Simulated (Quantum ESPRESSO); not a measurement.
## Quantum ESPRESSO run on Cd (P6_3/mmc, 4 atoms in the cell): self-consistent single point

Computed with LDA (PZ), GBRV 1.5 ultrasoft (LDA) pseudopotentials (plane waves; Quantum ESPRESSO).

Input as run:

```fortran
&control
    calculation = 'scf'
    prefix = 'scf'
    outdir = './tmp/'
    pseudo_dir = './'
    verbosity = 'high'
    tprnfor = .true.
    tstress = .true.
/
&system
    ibrav = 4
    celldm(1) = 5.9378953670
    celldm(3) = 3.217506686570
    nat = 4
    ntyp = 1
    ecutwfc = 40
    ecutrho = 200
    occupations = 'smearing'
    smearing = 'cold'
    degauss = 0.0036749
/
&electrons
    conv_thr = 1.0e-11
    mixing_beta = 0.5
/
ATOMIC_SPECIES
Cd   112.4140  cd_lda_v1.uspp.F.UPF
ATOMIC_POSITIONS bohr
Cd    0.0000000000    0.0000000000    0.0000000000
Cd    0.0000000000    0.0000000000    9.5526090237
Cd    0.0000000000    3.4282454885    4.7763045118
Cd    2.9689476835    1.7141227443   14.3289135355
K_POINTS automatic
8 8 3  0 0 0
```

Log, with long lists cut:

```
     G-vector sticks info
     --------------------
     sticks:   dense  smooth     PW     G-vecs:    dense   smooth      PW
     Sum         499     379    121                27921    19835    3403

     bravais-lattice index     =            4
     lattice parameter (alat)  =       5.9379  a.u.
     unit-cell volume          =     583.3749 (a.u.)^3
     number of atoms/cell      =            4
     number of atomic types    =            1
     number of electrons       =        48.00
     number of Kohn-Sham states=           29
     kinetic-energy cutoff     =      40.0000  Ry
     charge density cutoff     =     200.0000  Ry
     scf convergence threshold =      1.0E-11
     mixing beta               =       0.5000
     number of iterations used =            8  plain     mixing
     Exchange-correlation= SLA  PZ   NOGX NOGC
                           (   1   1   0   0   0   0   0)

     crystal axes: (cart. coord. in units of alat)
               a(1) = (   1.000000   0.000000   0.000000 )
               a(2) = (  -0.500000   0.866025   0.000000 )
               a(3) = (   0.000000   0.000000   3.217507 )

     reciprocal axes: (cart. coord. in units 2 pi/alat)
               b(1) = (  1.000000  0.577350 -0.000000 )
               b(2) = (  0.000000  1.154701  0.000000 )
               b(3) = (  0.000000 -0.000000  0.310800 )

     ./cd_lda_v1.uspp.F.UPF
     Pseudo is Ultrasoft + core correction, Zval = 12.0
     Using radial grid of  889 points,  6 beta functions with:
     Q(r) pseudized with  6 coefficients,  rinner =    1.000   1.000   1.000
                                                       1.000   1.000

     atomic species   valence    mass     pseudopotential
     Cd               12.00   112.41400     Cd( 1.00)

     24 Sym. Ops., with inversion, found (12 have fractional translation)

     point group D_6h(6/mmm)
     there are 12 classes
   Cartesian axes

     site n.     atom                  positions (alat units)
         1        Cd     tau(   1) = (   0.0000000   0.0000000   0.0000000  )
         2        Cd     tau(   2) = (   0.0000000   0.0000000   1.6087533  )
         3        Cd     tau(   3) = (   0.0000000   0.5773503   0.8043767  )
         4        Cd     tau(   4) = (   0.5000000   0.2886751   2.4131300  )

   Crystallographic axes

     site n.     atom                  positions (cryst. coord.)
         1        Cd     tau(   1) = (  0.0000000  0.0000000  0.0000000  )
         2        Cd     tau(   2) = (  0.0000000  0.0000000  0.5000000  )
         3        Cd     tau(   3) = (  0.3333333  0.6666667  0.2500000  )
         4        Cd     tau(   4) = (  0.6666667  0.3333333  0.7500000  )

     number of k points=    20  Marzari-Vanderbilt smearing, width (Ry)=  0.0037
                       cart. coord. in units 2pi/alat
        k(    1) = (   0.0000000   0.0000000   0.0000000), wk =   0.0104167
        k(    2) = (   0.0000000   0.0000000   0.1035999), wk =   0.0208333
        k(    3) = (   0.0000000   0.1443376   0.0000000), wk =   0.0625000
   [... 17 lines left out ...]

     Dense  grid:    27921 G-vectors     FFT dimensions: (  27,  27,  90)

     Smooth grid:    19835 G-vectors     FFT dimensions: (  24,  24,  80)

     Initial potential from superposition of free atoms

     starting charge      45.9999, renormalised to      48.0000

     negative rho (up, down):  8.556E-02 0.000E+00

     Self-consistent Calculation

     iteration #  1     ecut=    40.00 Ry     beta= 0.50
     Davidson diagonalization with overlap

---- Real-time Memory Report at c_bands before calling an iterative solver
           130 MiB given to the printing process from OS
            46 MiB allocation reported by mallinfo(arena+hblkhd)
------------------
     ethr =  1.00E-02,  avg # of iterations =  2.1

     negative rho (up, down):  8.103E-02 0.000E+00

     total energy              =    -457.88030132 Ry
     estimated scf accuracy    <       0.65237258 Ry

     iteration #  2     ecut=    40.00 Ry     beta= 0.50
     Davidson diagonalization with overlap

---- Real-time Memory Report at c_bands before calling an iterative solver
           161 MiB given to the printing process from OS
            55 MiB allocation reported by mallinfo(arena+hblkhd)
------------------
     ethr =  1.36E-03,  avg # of iterations =  2.0

     negative rho (up, down):  8.243E-02 0.000E+00

     total energy              =    -458.06921922 Ry
     estimated scf accuracy    <       0.01728297 Ry

     iteration #  3     ecut=    40.00 Ry     beta= 0.50
     Davidson diagonalization with overlap

---- Real-time Memory Report at c_bands before calling an iterative solver
           161 MiB given to the printing process from OS
            56 MiB allocation reported by mallinfo(arena+hblkhd)
------------------
     ethr =  3.60E-05,  avg # of iterations =  3.0

     negative rho (up, down):  8.366E-02 0.000E+00

     total energy              =    -458.07026811 Ry
     estimated scf accuracy    <       0.00212040 Ry

   [... 6 blocks of this kind left out ...]

     iteration # 10     ecut=    40.00 Ry     beta= 0.50
     Davidson diagonalization with overlap

---- Real-time Memory Report at c_bands before calling an iterative solver
           166 MiB given to the printing process from OS
            60 MiB allocation reported by mallinfo(arena+hblkhd)
------------------
     ethr =  5.27E-13,  avg # of iterations =  5.9

     negative rho (up, down):  8.403E-02 0.000E+00

     total energy              =    -458.07115626 Ry
     estimated scf accuracy    <          3.5E-10 Ry

     iteration # 11     ecut=    40.00 Ry     beta= 0.50
     Davidson diagonalization with overlap

---- Real-time Memory Report at c_bands before calling an iterative solver
           166 MiB given to the printing process from OS
            60 MiB allocation reported by mallinfo(arena+hblkhd)
------------------
     ethr =  5.27E-13,  avg # of iterations =  2.0

     negative rho (up, down):  8.403E-02 0.000E+00

     End of self-consistent calculation

          k = 0.0000 0.0000 0.0000 (  2433 PWs)   bands (ev):

     1.6364   1.9151   1.9187   2.1540   2.1540   2.1594   2.1594   2.1858
     2.2692   2.2692   2.2867   2.2867   2.2983   2.5365   2.5365   2.7010
     2.7010   2.8055   2.8055   3.0068   3.0068   4.1050   4.1126   8.9150
    10.0535  17.7832  17.7852  23.3428  23.3428

     occupation numbers
     1.0000   1.0000   1.0000   1.0000   1.0000   1.0000   1.0000   1.0000
     1.0000   1.0000   1.0000   1.0000   1.0000   1.0000   1.0000   1.0000
     1.0000   1.0000   1.0000   1.0000   1.0000   1.0000   1.0000   1.0000
     1.0000   0.0000   0.0000   0.0000   0.0000

          k = 0.0000 0.0000 0.1036 (  2462 PWs)   bands (ev):

     1.6734   1.7752   2.0610   2.1645   2.1807   2.1807   2.1818   2.1818
     2.2352   2.2352   2.2488   2.2488   2.4846   2.5769   2.5769   2.6502
     2.6502   2.8760   2.8760   2.9689   2.9689   3.0941   5.5110   7.2679
    12.0310  14.7714  20.9718  23.4970  23.4971

     occupation numbers
     1.0000   1.0000   1.0000   1.0000   1.0000   1.0000   1.0000   1.0000
     1.0000   1.0000   1.0000   1.0000   1.0000   1.0000   1.0000   1.0000
     1.0000   1.0000   1.0000   1.0000   1.0000   1.0000   1.0000   1.0000
     0.0000   0.0000   0.0000   0.0000   0.0000

   [... 18 blocks of this kind left out ...]

     the Fermi energy is    11.2709 ev

!    total energy              =    -458.07115626 Ry
     estimated scf accuracy    <          1.3E-13 Ry
     smearing contrib. (-TS)   =      -0.00013749 Ry
     internal energy E=F+TS    =    -458.07101877 Ry

     The total energy is F=E-TS. E is the sum of the following terms:
     one-electron contribution =     -69.37668450 Ry
     hartree contribution      =      83.15731107 Ry
     xc contribution           =    -155.81104888 Ry
     ewald contribution        =    -316.04059646 Ry

     convergence has been achieved in  11 iterations

     negative rho (up, down):  8.403E-02 0.000E+00

     Forces acting on atoms (cartesian axes, Ry/au):

     atom    1 type  1   force =     0.00000000    0.00000000    0.00000000
   [... zero for the other atoms too ...]

     Total force =     0.000000     Total SCF correction =     0.000000

     negative rho (up, down):  8.403E-02 0.000E+00
          total   stress  (Ry/bohr**3)                   (kbar)     P=      -52.79
  -0.00035740  -0.00000000   0.00000000          -52.58       -0.00        0.00
  -0.00000000  -0.00035740   0.00000000           -0.00      -52.58        0.00
   0.00000000   0.00000000  -0.00036181            0.00        0.00      -53.22

   JOB DONE.
```

The run converged in 11 iterations.

The starting cell was generated: these elements placed on a structure prototype, without a prior relaxation; it need not be a known phase or ordering of this composition. With a pressure of about -5 GPa the cell is away from its equilibrium volume at this level.
